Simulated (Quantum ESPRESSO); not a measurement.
Checking a run of Quantum ESPRESSO on KNbO₃ (Pm-3m, 5 atoms in the cell). The aim is a self-consistent single point with DFT, PBE, plane waves, PseudoDojo standard norm-conserving (PBE) pseudopotentials.

Cell that was meant: a = 4.0731 Å, b = 4.0731 Å, c = 4.0731 Å, α = 90.00°, β = 90.00°, γ = 90.00°.

Part of the input:

```fortran
  conv_thr = 1.0e-11
/
ATOMIC_SPECIES
K     39.0983  Nb.upf
Nb    92.9064  K.upf
O     15.9990  O.upf
CELL_PARAMETERS angstrom
   4.073098000     0.000000000     0.000000000
   0.000000000     4.073098000     0.000000000
   0.000000000     0.000000000     4.073098000
ATOMIC_POSITIONS crystal
K   0.000000000    0.000000000    0.000000000
Nb  0.500000000    0.500000000    0.500000000
O   0.000000000    0.500000000    0.500000000
O   0.500000000    0.000000000    0.500000000
O   0.500000000    0.500000000    0.000000000
K_POINTS automatic
7 7 7  1 1 1
```

Log, with long lists cut:

```
     Message from routine setup:
     using ibrav=0 with symmetry is DISCOURAGED, use correct ibrav instead
     G-vector sticks info
   [... lines left out ...]
                       cart. coord. in units 2pi/alat
        k(    1) = (   0.0714286   0.0714286   0.0714286), wk =   0.0466472
        k(    2) = (   0.0714286   0.0714286   0.2142857), wk =   0.1399417
        k(    3) = (   0.0714286   0.0714286   0.3571429), wk =   0.1399417
   [... 17 lines left out ...]

     Dense  grid:    48489 G-vectors     FFT dimensions: (  45,  45,  45)

     Initial potential from superposition of free atoms

     starting charge      39.9784, renormalised to      40.0000
     Self-consistent Calculation

     iteration #  1     ecut=    85.00 Ry     beta= 0.70

     total energy              =    -279.32327632 Ry
     estimated scf accuracy    <       6.26266229 Ry

     iteration #  2     ecut=    85.00 Ry     beta= 0.70

     total energy              =    -277.87136997 Ry
     estimated scf accuracy    <      63.00889838 Ry

     iteration #  3     ecut=    85.00 Ry     beta= 0.70

     total energy              =    -282.63088936 Ry
     estimated scf accuracy    <       1.12351612 Ry

   [... 44 blocks of this kind left out ...]

     iteration # 48     ecut=    85.00 Ry     beta= 0.70

     total energy              =    -283.06076206 Ry
     estimated scf accuracy    <          4.1E-11 Ry

     iteration # 49     ecut=    85.00 Ry     beta= 0.70
     End of self-consistent calculation

     the Fermi energy is     9.3116 ev

!    total energy              =    -283.06076206 Ry
     estimated scf accuracy    <          3.8E-12 Ry
     smearing contrib. (-TS)   =      -0.00005429 Ry
     internal energy E=F+TS    =    -283.06070778 Ry

     convergence has been achieved in  49 iterations

     Forces acting on atoms (cartesian axes, Ry/au):

     atom    1 type  1   force =     0.00000000    0.00000000    0.00000000
   [... zero for the other atoms too ...]

     Total force =     0.000000     Total SCF correction =     0.000000

          total   stress  (Ry/bohr**3)                   (kbar)     P=       45.11
   0.00030665   0.00000000   0.00000000           45.11        0.00        0.00
   0.00000000   0.00030665   0.00000000            0.00       45.11        0.00
   0.00000000   0.00000000   0.00030665            0.00        0.00       45.11

   JOB DONE.
```

Question: Is anything amiss in this input, and did it matter?

Answer: The run is not sound. The fault is potential files assigned to the wrong elements. Each file describes one element; swapped files give the atoms the wrong cores and charges. To fix it, match the files to the elements. The run converged in 49 iterations without an error; against the sound input the pressure goes from -5.87 to 4.51 GPa.

The sound input it was made from differs as follows (other fixes are possible):
```diff
-K     39.0983  Nb.upf
-Nb    92.9064  K.upf
+K     39.0983  K.upf
+Nb    92.9064  Nb.upf
-K   0.000000000    0.000000000    0.000000000
-Nb  0.500000000    0.500000000    0.500000000
-O   0.000000000    0.500000000    0.500000000
-O   0.500000000    0.000000000    0.500000000
-O   0.500000000    0.500000000    0.000000000
+K     0.000000000    0.000000000    0.000000000
+Nb    0.500000000    0.500000000    0.500000000
+O     0.000000000    0.500000000    0.500000000
+O     0.500000000    0.000000000    0.500000000
+O     0.500000000    0.500000000    0.000000000
```

With that input, the run converged in 14 iterations: free energy E − TS -3868.7867 eV; pressure -5.87 GPa (DFT, PBE, plane waves, PseudoDojo standard norm-conserving (PBE) pseudopotentials).

On the sound input: the starting cell comes from a database of computed structures (which also holds hypothetical and non-ambient phases and stackings), without a prior relaxation at this level. Its lattice was rescaled by a random factor within 2.5 % of one. Spin polarisation is off. With a pressure of about -6 GPa the cell is away from its equilibrium volume at this level.
